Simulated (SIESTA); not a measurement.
**Several settings converged on CoSi2 (I4mm, 3 atoms in the cell)**

```
CoSi2
1.0
    0.00000     2.67196     2.67196
    2.67196     0.00000     2.67196
    2.67196     2.67196     0.00000
Co Si
1 2
Cartesian
  0.00000   0.00000   0.05000
  1.33598   1.33598   1.33598
  4.00794   4.00794   4.00794
```

Base method: GGA PBEsol, numerical atomic orbitals DZP, PseudoDojo PBEsol standard norm-conserving potentials (rewritten from UPF to PSML) (SIESTA).

Base settings: XC.functional = GGA; XC.authors = PBEsol; potentials = PseudoDojo PBEsol standard; PAO.BasisSize = DZP; PAO.EnergyShift = 0.01 Ry; MeshCutoff = 350 Ry; kgrid.MonkhorstPack = 5 5 5; OccupationFunction = FD; ElectronicTemperature = 1160.45 K; MaxSCFIterations = 150.

**The k-point mesh**

The second cell is the first with its lattice scaled by 0.98.

Only quantities that move along the ladder and can be compared are tabulated.

| kgrid.MonkhorstPack | free energy less the last step's (meV/atom) | energy of the compressed cell less the first (meV/atom) | pressure (GPa) | largest difference of a force vector from the last step's (eV/Å) |
|---|---|---|---|---|
| 2 2 2 | 225.00 | -9.34 | -7.98 | 0.183 |
| 4 4 4 | -2.55 | 4.05 | -4.88 | 0.011 |
| 5 5 5 | 6.28 | 6.88 | -4.25 | 0.003 |
| 7 7 7 | -2.70 | 5.39 | -4.61 | 0.009 |
| 9 9 9 | 0.73 | 5.73 | -4.53 | 0.002 |
| 11 11 11 | -0.49 | 5.42 | -4.60 | 0.000 |
| 17 17 17 | 0.00 | 5.55 | -4.57 | 0.000 |

Coarsest kgrid.MonkhorstPack that holds the pressure within 0.2 GPa of the last step, with all finer ones: 7 7 7; the step before is off by 0.32 GPa.

Coarsest kgrid.MonkhorstPack that holds the forces within 0.005 eV/Å of the last step, with all finer ones: 9 9 9; the step before is off by 0.009 eV/Å.

Coarsest kgrid.MonkhorstPack that holds the energy of the compressed cell less the first within 1 meV/atom of the last step, with all finer ones: 7 7 7; the step before is off by 1.3 meV/atom.

The energy difference between the two cells stays within 1 meV/atom of the last step's from 7 7 7 on, the total only from 9 9 9 on: much of the error is common to both cells and cancels.

**The k-point mesh at a smearing width of 0.05 eV**

In this ladder: ElectronicTemperature = 580.23 K.

The second cell is the first with its lattice scaled by 0.98.

Only quantities that move along the ladder and can be compared are tabulated.

```tsv
kgrid.MonkhorstPack	free energy less the last step's (meV/atom)	energy of the compressed cell less the first (meV/atom)	pressure (GPa)	largest difference of a force vector from the last step's (eV/Å)
4 4 4	-4.35	3.80	-4.93	0.016
6 6 6	2.10	5.33	-4.62	0.006
8 8 8	0.22	5.10	-4.67	0.007
12 12 12	-0.45	5.17	-4.65	0.000
17 17 17	0.12	5.25	-4.64	0.000
21 21 21	0.00	5.23	-4.64	0.000
```

Coarsest kgrid.MonkhorstPack that holds the free energy within 1 meV/atom of the last step, with all finer ones: 8 8 8; the step before is off by 2.1 meV/atom.

Coarsest kgrid.MonkhorstPack that holds the pressure within 0.05 GPa of the last step, with all finer ones: 6 6 6; the step before is off by 0.29 GPa.

Coarsest kgrid.MonkhorstPack that holds the energy of the compressed cell less the first within 1 meV/atom of the last step, with all finer ones: 6 6 6; the step before is off by 1.4 meV/atom.

The energy difference between the two cells stays within 1 meV/atom of the last step's from 6 6 6 on, the total only from 8 8 8 on: much of the error is common to both cells and cancels.

**The width of Gaussian smearing**

In this ladder: kgrid.MonkhorstPack = 8 8 8; OccupationFunction = MP; OccupationMPOrder = 0.

Narrow widths need finer meshes than wide ones, so the last steps can hold mesh noise.

Only quantities that move along the ladder and can be compared are tabulated; pressure and forces are left out, as mesh noise rules them at narrow widths.

```csv
ElectronicTemperature,free energy less the last step's (meV/atom)
11604.5 K,-90.00
5802.26 K,-21.37
3481.36 K,-6.89
1160.45 K,0.00
```

Widest ElectronicTemperature that holds the free energy within 5 meV/atom: not settled: the last two steps still differ by 6.9 meV/atom, over half the tolerance, so the ladder does not show it.

On the base run: the starting cell has typed, rounded lattice constants, without a prior relaxation at this level. Its lattice was rescaled by up to half a per cent. One atom was moved a little off its site on purpose. Spin polarisation is off. Values carry the incompleteness of an atom-centred basis. In the base run, with a pressure of about -4 GPa the cell is away from its equilibrium volume at this level. Without a gap this mesh is coarse (it stands for a supercell whose shortest vector is 19 Å).

Left out of this page: 2 runs of the series outside the window shown, repeating another row's setting, or not comparable.
